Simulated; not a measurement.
Step 3 of the relaxation of O vacancy (broken-bond start) in polar orthorhombic HfO2, charge +2: positions (Å) and forces (eV/Å). The numbers are results of PBE, PAW (plane waves to 420 eV), not measurements. 2×2×2 shifted k-points, no spin polarisation. The relaxation began from the geometry relaxed at the charge before, with small random moves. Other starts of this defect can end lower.

```
95
Lattice="10.5877 0.0000 0.0000 0.0000 10.1382 0.0000 0.0000 0.0000 10.2024" Properties=species:S:1:pos:R:3:forces:R:3 pbc="T T T"
Hf     0.1000     1.4460     1.1436   -0.0261   -0.0171    0.0463
Hf     2.6586     1.4176     3.9708   -0.0441   -0.0108   -0.0493
Hf     2.8259     3.7107     1.3559    0.0257    0.0280    0.0297
Hf     5.1592     3.7372     3.9014    0.0175    0.0537    0.0182
O      1.2100     2.7721     0.0201    0.0066    0.0243    0.0168
O      1.4154     2.3996     2.6075    0.0169   -0.0775   -0.0276
O      1.8599     0.3356     0.6070    0.0032    0.0188   -0.0223
O      3.3149     4.6693     3.1900    0.0073   -0.0011    0.0277
O      3.8468     2.3370     0.0875   -0.0189   -0.0133    0.0028
O      4.1443     2.3553     2.6401   -0.0144    0.0471    0.0177
O      4.5517     4.7154     0.6213    0.0076    0.0193    0.0088
Hf     0.1668     1.3360     6.4150   -0.0043   -0.0229    0.0122
Hf     2.4905     1.3454     8.9800    0.0215    0.0184    0.0017
Hf     2.8200     3.7438     6.4656    0.0669    0.0360    0.0228
Hf     5.1170     3.7150     8.9934   -0.0113   -0.0032    0.0681
O      0.7330     0.3286     8.2078   -0.0627   -0.0219    0.0036
O      1.2531     2.7094     5.1420    0.0032    0.0395    0.0033
O      1.4316     2.6977     7.6888   -0.0400   -0.0143    0.0028
O      1.8262     0.2572     5.5001    0.0077   -0.0746    0.0680
O      3.3581     4.7241     8.2612   -0.0017    0.0279    0.0282
O      3.9181     2.3751     5.2107   -0.0276    0.0104   -0.0073
O      4.0820     2.3340     7.7328    0.0107    0.0111    0.0044
O      4.5818     4.7331     5.7066    0.0347    0.0231   -0.0125
Hf     0.1622     6.3979     1.3137   -0.0155    0.0000    0.0135
Hf     2.4511     6.4073     3.8853    0.0646    0.0049   -0.0066
Hf     2.7914     8.7932     1.3143   -0.0417    0.0266    0.0211
Hf     5.0958     8.7734     3.8792   -0.0412   -0.0703   -0.0190
O      0.7174     5.3631     3.1186    0.0073    0.0128   -0.0031
O      1.2202     7.7811     0.0660   -0.0227   -0.0497    0.0198
O      1.3216     7.8798     2.6553    0.0674   -0.0021   -0.0482
O      1.9361     5.4113     0.6319   -0.0040    0.0167   -0.0071
O      3.2615     9.8281     3.1101    0.0446   -0.0306   -0.0097
O      3.8732     7.4149     0.0495   -0.0296   -0.0053    0.0258
O      4.0216     7.4137     2.6034    0.0008   -0.0380   -0.0125
O      4.5406     9.8065     0.5813    0.0173   -0.0355   -0.0229
Hf     0.1764     6.3635     6.4853   -0.0154   -0.0193    0.0293
Hf     2.4886     6.4225     8.9989    0.0368   -0.0198    0.0180
Hf     2.7985     8.7763     6.4220   -0.0490   -0.0056   -0.0197
Hf     5.1122     8.7799     8.9799   -0.0014   -0.0181    0.0096
O      0.7329     5.4013     8.2618    0.0079   -0.0002    0.0061
O      1.1943     7.7179     5.1996   -0.0795    0.0039   -0.0100
O      1.4382     7.7836     7.7252   -0.0184   -0.0127    0.0013
O      1.9365     5.3987     5.7055   -0.0064   -0.0276   -0.0170
O      3.3604     9.8112     8.2057    0.0012   -0.0165    0.0021
O      3.8326     7.4260     5.1535   -0.0118   -0.0146   -0.0027
O      4.0726     7.4215     7.7010   -0.0308    0.0082   -0.0104
O      4.5140     9.8481     5.6425    0.0121   -0.0158   -0.0190
Hf     5.4752     1.3349     1.3269    0.0189    0.0332   -0.0048
Hf     7.7794     1.3285     3.8673    0.0083   -0.0408    0.0113
Hf     8.0941     3.7273     1.3319    0.0334    0.0503    0.0000
Hf    10.4075     3.6910     3.8945   -0.0121    0.0214   -0.0482
O      6.0429     0.2957     3.1350    0.0199    0.0492    0.0021
O      6.5051     2.7142     0.0578    0.0074   -0.0108    0.0013
O      6.7554     2.6993     2.6117    0.0076    0.0262   -0.0039
O      7.2318     0.3344     0.6003   -0.0182    0.0350   -0.0399
O      8.6280     4.6818     3.1704    0.0553   -0.0699   -0.0081
O      9.1495     2.3577     0.0120    0.0123    0.0165   -0.0165
O      9.4170     2.3169     2.5716   -0.0393    0.0517    0.0125
O      9.8567     4.7229     0.5772   -0.0077   -0.0175   -0.0158
Hf     5.4823     1.3393     6.4475    0.0290    0.0688   -0.0117
Hf     7.7496     1.3354     8.9647   -0.0101    0.0158    0.0054
Hf     8.1036     3.7024     6.4175   -0.0141    0.0237   -0.0639
Hf    10.3923     3.7305     8.9311   -0.0161    0.0114    0.0080
O      6.0191     0.3190     8.2317   -0.0093   -0.0103    0.0128
O      6.5319     2.7052     5.1544    0.0170   -0.0166   -0.0276
O      6.7202     2.7156     7.7054    0.0238    0.0367    0.0133
O      7.2153     0.3195     5.6781    0.0080    0.0153   -0.0116
O      8.6548     4.7354     8.2228   -0.0022   -0.0273   -0.0147
O      9.1724     2.3146     5.1308   -0.0004    0.0091    0.0245
O      9.3584     2.3350     7.6790    0.0381   -0.0130    0.0041
O      9.8837     4.6934     5.6989   -0.0241   -0.0430   -0.0065
Hf     5.4481     6.4372     1.3086   -0.0228    0.0263   -0.0001
Hf     7.7041     6.3786     3.8566   -0.0126   -0.0313    0.0388
Hf     8.1250     8.7827     1.3184    0.0330   -0.0567    0.0267
Hf    10.2923     8.5580     3.9938    0.1560    0.1304   -0.1259
O      5.9724     5.4226     3.1292   -0.0170   -0.0257   -0.0223
O      6.5134     7.8006     0.0505    0.0035    0.0043    0.0130
O      6.7014     7.8112     2.6019   -0.0150    0.0066   -0.0098
O      7.2115     5.4133     0.6115   -0.0194    0.0077   -0.0162
O      8.8889     9.8444     3.1123   -0.1008    0.0925   -0.0184
O      9.1643     7.4218     0.0597   -0.0474    0.0085    0.0087
O      9.2899     7.3309     2.6202    0.0448   -0.0787   -0.0634
O      9.8741     9.8084     0.5743    0.0174    0.0133   -0.0231
Hf     5.4598     6.4132     6.4444   -0.0022   -0.0020    0.0017
Hf     7.7633     6.4144     8.9866   -0.0108    0.0306   -0.0005
Hf     8.0819     8.7931     6.4663    0.0314   -0.0331   -0.0019
Hf    10.4275     8.7781     8.9698   -0.0123    0.0286    0.0152
O      6.0028     5.4086     8.2681    0.0046    0.0100   -0.0181
O      6.4758     7.7906     5.1534    0.0014   -0.0103   -0.0234
O      6.7184     7.7836     7.7132   -0.0065   -0.0389    0.0228
O      7.2141     5.4006     5.6869   -0.0005   -0.0487    0.0288
O      8.6572     9.7921     8.2445    0.0279   -0.0176   -0.0048
O      9.1265     7.3712     5.1580   -0.1006   -0.1095    0.1173
O      9.3694     7.4059     7.7087    0.0254    0.0352   -0.0109
O      9.8467     9.7631     5.6838    0.0267    0.0510    0.0404
```

The cell's energy here lies 0.012 eV above the relaxed end, reached after 5 steps.
